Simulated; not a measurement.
Consider the following.

```
CdS
1.0
    4.16197     0.00000     0.00000
    0.00000     4.16197     0.00000
    2.08098     2.08098     2.94295
Cd S
1 1
Cartesian
  0.00000   0.00000   0.00000
  4.16197   2.08098   1.47148
```

Space group of this cell: F-43m, zinc blende. The cell is taken as given.

Level of theory: r2SCAN (plane waves, PAW).

The current runs along the normal of the first two printed vectors; no spin-orbit coupling. Scaled by the factor s: both lengths across the current (ions clamped). Meshes 10×10×10 and 8×8 across the current in all rows.

```
s     mean pressure (GPa)  slowest mid-gap decay constant κ (1/Å)
----  -------------------  --------------------------------------
0.98                  2.4                                   0.133
1.00                 -0.2                                   0.125
1.02                 -2.4                                       ?
```

Problem. Take the slope of the slowest mid-gap decay constant κ against ln s from the two given rows, extrapolate to s = 1.02, and say what the run there gives.

Solution. Slope = (0.133 − 0.125) / ln 0.98 ≈ -0.4 1/Å. The line gives 0.125 + (-0.4) × ln 1.02 = 0.117 1/Å. The run gives 0.118 1/Å, which is on the line within the rounding of the table.
